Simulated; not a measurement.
The reference is NaCl in the rock salt structure (space group Fm-3m, No. 225; a = 5.696 Å). Axes: x, y, z lie along the cube axes.

Computed with PBE, spin-orbit coupling left out.

Strains are applied to the cell and any free atomic positions relax.

One change was made to it. Results:

```tsv
quantity	base	after
valence-band top at Γ (three highest levels, from the VBM)	0.00, 0.00, 0.00 eV	0.00, -0.08, -0.14 eV
electron mass	0.40 mₑ (at Γ)	0.40 mₑ (at Γ)
energy relative to the base (free energy F)	0 meV/atom	+1.4 meV/atom
band gap	5.00 eV	4.92 eV
```

Which change produced these results?
A) tensor shear ε_xy = +0.29 %
B) tensor shear ε_xy = +2.00 %
C) tensor shear ε_xy = +0.86 %
D) tensor shear ε_xy = +0.57 %

B, tensor shear ε_xy = +2.00 %. For comparison, the band gap in the other runs: tensor shear ε_xy = +0.57 % gives 4.98 eV; tensor shear ε_xy = +0.29 % gives 4.99 eV; tensor shear ε_xy = +0.86 % gives 4.96 eV.

Masses are band curvatures over ±0.01 Å⁻¹ around the edge. Whether these cells are dynamically stable was not tested.
